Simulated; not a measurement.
Zinc-blende ZnO (metastable phase), treated with HSE06-D3(BJ) (plane waves, PAW).

Run with plane-wave cutoff 460 eV, 8×8×8 k mesh, Fermi–Dirac smearing 0.01 eV, scalar-relativistic PAW data made under PBE.

Properties against volume:

| V (Å³/atom) | P (GPa) | direct gap at Γ (eV) |
|---|---|---|
| 11.069 | 8.90 | 2.539 |
| 11.360 | 4.21 | 2.486 |
| 11.651 | 0.11 | 2.433 |
| 11.821 | -2.03 | 2.402 |
| 12.234 | -6.61 | 2.327 |

A straight line through the gaps at Γ against ln V gives a volume deformation potential dE_g(Γ)/d ln V of -2.1 eV: the gap at Γ widens under compression.

Measured, for comparison: band gap 3.27 eV (temperature not stated, not corrected to a static lattice, thin film (phase not grown in bulk); the source names no primary; as tabulated in Aras and Kılıç (2014), arXiv:1312.4272).

Note: the relaxation could not lower the start's symmetry, so the cell can be a saddle point above a distorted one.
